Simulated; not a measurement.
```yaml
crystal:
  lattice:
    - [16.50000, 0.00000, 0.00000]
    - [0.00000, 16.50000, 0.00000]
    - [0.00000, 0.00000, 4.99535]
  atoms:
    - { symbol: Au, position: [0.66886, 0.50000, 0.00000] }
    - { symbol: Au, position: [0.58443, 0.64624, 0.00000] }
    - { symbol: Au, position: [0.41557, 0.64624, 0.00000] }
    - { symbol: Au, position: [0.33114, 0.50000, 0.00000] }
    - { symbol: Au, position: [0.41557, 0.35376, 0.00000] }
    - { symbol: Au, position: [0.58443, 0.35376, 0.00000] }
    - { symbol: Au, position: [0.64624, 0.58443, 0.50000] }
    - { symbol: Au, position: [0.50000, 0.66886, 0.50000] }
    - { symbol: Au, position: [0.35376, 0.58443, 0.50000] }
    - { symbol: Au, position: [0.35376, 0.41557, 0.50000] }
    - { symbol: Au, position: [0.50000, 0.33114, 0.50000] }
    - { symbol: Au, position: [0.64624, 0.41557, 0.50000] }
    - { symbol: Au, position: [0.50000, 0.50000, 0.25000] }
    - { symbol: Au, position: [0.50000, 0.50000, 0.75000] }
```

Calculation: PBE (plane waves to 420 eV, PAW). Mesh 1×1×12. No spin polarisation. Isolated but for its images some 11 Å away. A hypothetical model. Only distortions within the start's symmetry and period were free. Values not marked SOC lack spin–orbit coupling. Buckling under compression is shut out by symmetry and the short period.

Problem. Give the properties of this body.

Solution. 
| Item | Result |
|---|---|
| largest distance between nuclei across the axis | 5.57 Å |
| PBE gap | none (under 0.01 eV) |
| crossings of the Fermi level between Γ and the zone edge (49 points) | 6, each for both spins (ideal conductance 6 × 2e²/h) |
| work function (PBE) | 5.21 eV |
| axial stiffness dF/dε | 122 nN |
